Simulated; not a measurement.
A user runs the unnamed code on a (110) slab of Cu3Au (cut from a parent of space group no. 221; 8 atoms in the cell) and asks whether the run is sound. The aim is a self-consistent single point with DFT, PBE, plane waves, PAW files.

Part of the input:

Unnamed-code input:
```yaml
  lattice:
    - [3.709616, 0.000000, 0.000000]
    - [0.000000, 5.246189, 0.000000]
    - [0.000000, 0.000000, 7.461986]
  atoms:
    - { symbol: Cu, position: [0.500000, 0.375000, 0.234522] }
    - { symbol: Cu, position: [0.500000, 0.875000, 0.234522] }
    - { symbol: Cu, position: [0.000000, 0.125000, 0.411511] }
    - { symbol: Cu, position: [0.500000, 0.875000, 0.588489] }
    - { symbol: Cu, position: [0.500000, 0.375000, 0.588489] }
    - { symbol: Cu, position: [0.000000, 0.625000, 0.765478] }
    - { symbol: Au, position: [0.000000, 0.625000, 0.411511] }
    - { symbol: Au, position: [0.000000, 0.125000, 0.765478] }
kpoints:
  mp_grid:
    grid: [5, 4, 1]
```

Output (repeated stretches shortened):

```
WARN basis.ecutwfc = 420 eV, the default
WARN dft: RAYON_NUM_THREADS=1 ignored (pool sized by the plan → 1); use --threads N
   [... lines left out ...]
Symmetry: 4 space group operations
Space group: Pmm2 (ITA 25), of the structure as read, at distance tolerance 5.3e-5 Å
k-points: 9 of 20
Initial density: superposition of atomic densities (chi_scale 0.1, normalization cell, long waves kept (reshape's long-wave potential 0.15 eV rms))
Initial wavefunctions: pseudopotential atomic-orbital guess
Eigensolver: davidson
Functional: x = pbe(κ = 0.804, μ = 0.2195149727645171), c = pbe(β = 0.06672455060314922)
SCF iter   1: F=—  HF=-66062.623093 eV  |F-HF|=—  |Δ(HF+E_count)|=         —  Δρ=1.80e-1  dr2=9.91e1  ethr=3.10e-3  ⟨swp⟩=5.2  Hψ=2677  notcnv=0  defer=1
all-band conjugate gradients solve this SCF's bands
preconditioner: auto → LDOS
SCF iter   2: F=—  HF=-66060.705499 eV  |F-HF|=—  |Δ(HF+E_count)|=    1.92e0  S|Δr|=    0.00e0  Δρ=1.82e-1  dr2=3.25e1  ethr=3.10e-3  ⟨swp⟩=3.7  Hψ=2191  notcnv=0  defer=71
   [... lines left out ...]
SCF iter  13: F=—  HF=-66050.559290 eV  |F-HF|=—  |Δ(HF+E_count)|=   7.32e-5  S|Δr|=    0.00e0  Δρ=4.09e-5  dr2=2.15e-6  ethr=5.09e-9  ⟨swp⟩=2.0  Hψ=1071  notcnv=0  defer=66
SCF iter  14: F=—  HF=-66050.559290 eV  |F-HF|=—  |Δ(HF+E_count)|=   3.42e-8  S|Δr|=    0.00e0  Δρ=1.16e-5  dr2=1.87e-7  ethr=1.41e-9  ⟨swp⟩=2.0  Hψ=1045  notcnv=0  defer=66
SCF iter  15: F=-66050.559290 eV  HF=-66050.559290 eV  |F-HF|=2.55e-8  |Δ(HF+E_count)|=   8.28e-8  S|Δr|=    0.00e0  Δρ=7.43e-6  dr2=5.05e-8  ethr=6.58e-11  ⟨swp⟩=11.4  Hψ=3759  notcnv=0
SCF 1 converged in 15 iterations: F = -66050.559290 eV  dr2 = 5.05e-8
Stability not checked (fill_not_monotonic)
Free energy (F): -66050.559290 eV
Internal energy: -66050.568855 eV  (E = F + TS)
E sigma→0 (E₀):  -66050.562478 eV
Entropy (-TS):   0.009565 eV (1.196 meV/atom)
Fermi energy:    11.458924 eV
--- Forces (eV/Å), atoms counted from 1 ---
  atom   1  Cu     0.00000000    -0.40385447    -0.05936490
  atom   2  Cu    -0.00000000     0.40385447    -0.05936490
  atom   3  Cu    -0.00000000     0.00000000    -0.70249429
   [... lines left out ...]
  atom   8  Au     0.00000000     0.00000000     0.74112500
--- Stress (GPa, compression-positive) ---
       -3.408966       0.000000       0.000000
        0.000000      -4.225386      -0.000000
        0.000000      -0.000000       2.897754
  P = ⅓ Tr σ = -1.5789 GPa (-15.789 kbar)
  The stress holds the Pulay correction. Without it, at fixed plane waves, as pw.x and ABINIT print it: P = -1.6691 GPa
```

Task: Is anything amiss in this input, and did it matter?

Result: The run is not sound. The fault is too little vacuum between periodic images. Layers that are a few Å apart interact, so the cell no longer models an isolated surface or sheet. To fix it, widen the vacuum. The run converged in 15 iterations without an error; against the sound input the free energy falls by 22.0 meV/atom and the largest force goes from 0.914 to 0.846 eV/Å.

An input that runs soundly differs in these lines (not the only fix; some lines may just follow from the change or write a value another way):
```diff
-    - [0.000000, 0.000000, 7.461986]
+    - [0.000000, 0.000000, 17.962000]
-    - { symbol: Cu, position: [0.500000, 0.375000, 0.234522] }
-    - { symbol: Cu, position: [0.500000, 0.875000, 0.234522] }
-    - { symbol: Cu, position: [0.000000, 0.125000, 0.411511] }
-    - { symbol: Cu, position: [0.500000, 0.875000, 0.588489] }
-    - { symbol: Cu, position: [0.500000, 0.375000, 0.588489] }
-    - { symbol: Cu, position: [0.000000, 0.625000, 0.765478] }
-    - { symbol: Au, position: [0.000000, 0.625000, 0.411511] }
-    - { symbol: Au, position: [0.000000, 0.125000, 0.765478] }
+    - { symbol: Cu, position: [0.500000, 0.375000, 0.389712] }
+    - { symbol: Cu, position: [0.500000, 0.875000, 0.389712] }
+    - { symbol: Cu, position: [0.000000, 0.125000, 0.463239] }
+    - { symbol: Cu, position: [0.500000, 0.875000, 0.536761] }
+    - { symbol: Cu, position: [0.500000, 0.375000, 0.536761] }
+    - { symbol: Cu, position: [0.000000, 0.625000, 0.610288] }
+    - { symbol: Au, position: [0.000000, 0.625000, 0.463239] }
+    - { symbol: Au, position: [0.000000, 0.125000, 0.610288] }
```

With that input, the run converged in 14 iterations: free energy E − TS (on the zero of these files) -66050.3831 eV; Fermi level (on the code's own zero) 2.24 eV; pressure averaged over the cell with its vacuum -0.32 GPa; largest force (vector length) 0.914 eV/Å (DFT, PBE, plane waves, PAW files).

On the sound input: the starting cell comes from a database of computed structures (which also holds hypothetical and non-ambient phases and stackings), without a prior relaxation at this level. The slab is cut from that crystal, and its faces are unrelaxed. Its lattice was rescaled in the plane by a random factor within 2.5 % of one. Spin-orbit coupling is off. Spin polarisation is off. The two faces of this cut differ, and no dipole correction was used. Without a gap this mesh is coarse (it stands for a supercell whose shortest in-plane vector is 19 Å).
